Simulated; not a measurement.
# Predicting a run: wurtzite GaAs (P6_3mc), biaxial stress in the basal plane (tension)

Cell and atoms relaxed with PBEsol to each stress σ (compression positive); gaps by r2SCAN with spin-orbit coupling, rigid bands (plane waves, PAW). Unloaded cell: a = b = 3.988 Å, c = 6.574 Å, α = β = 90.00°, γ = 120.00°.

```tsv
σ (GPa)	strain along basal x (%)	gap (eV)
0	0	0.902
-2.40	1.55	0.727
-3.60	2.42	0.566
-4.80	3.38	0.369
```

**Question.** Fit E_g = 0.902 eV + aσ + bσ² and ε = cσ + dσ² to the loaded rows by least squares.

**Answer.** a = 0.0364 eV/GPa, b = -0.0156 eV/GPa²; c = -0.584 %/GPa, d = 0.0249 %/GPa².

**Question.** One run was withheld, at σ = -1.20 GPa. Predict its gap and its strain along basal x, then set them beside the run.

**Answer.** E_g = 0.902 + (0.0364)(-1.20) + (-0.0156)(-1.20)² = 0.836 eV and ε = (-0.584)(-1.20) + (0.0249)(-1.20)² = 0.74 %. The run gave 0.844 eV and 0.75 %, misses of 0.008 eV and 0.01 percentage points.

Gaps are resolved to about 0.01 eV; third decimals are kept for the arithmetic. Every relaxation keeps the wurtzite phase (space group P6_3mc under this load), so a transition, a distortion that breaks the symmetry or fracture can't show.

GaAs (P6_3mc) is not the form stable at room temperature and pressure; it is a metastable, high-pressure, high- or low-temperature or hypothetical form.
